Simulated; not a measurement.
## Response to strain in KZnF3

Consider KZnF₃ in the cubic perovskite structure (space group Pm-3m, No. 221; a = 4.0523 Å).

Strains are applied to the cell and any free atomic positions relax.

Calculations: PBEsol (PAW; 420 eV plane waves; scalar-relativistic without spin-orbit coupling).

Notes on the quantities. energy relative to the base: free energy F.

```
case                       pressure  energy relative to the base  band gap  volume per atom   electron mass
------------------------  ---------  ---------------------------  --------  ---------------  --------------
base                       0.01 GPa                   0 meV/atom   3.71 eV         13.31 Å³  0.44 mₑ (at Γ)
isotropic strain +0.60 %  -1.37 GPa                +1.1 meV/atom   3.66 eV         13.55 Å³  0.44 mₑ (at Γ)
isotropic strain +1.20 %  -2.62 GPa                +4.1 meV/atom   3.62 eV         13.79 Å³  0.44 mₑ (at Γ)
isotropic strain +1.80 %  -3.76 GPa                +9.0 meV/atom   3.57 eV         14.04 Å³  0.44 mₑ (at Γ)
isotropic strain +2.40 %  -4.79 GPa                 +16 meV/atom   3.53 eV         14.29 Å³  0.43 mₑ (at Γ)
isotropic strain +3.00 %  -5.73 GPa                 +24 meV/atom   3.49 eV         14.54 Å³  0.43 mₑ (at Γ)
```

Masses are band curvatures over ±0.01 Å⁻¹ around the edge. No phonon test of stability was made. Many cubic perovskites are stable only at high temperature; tilts and polar distortions were not tested.
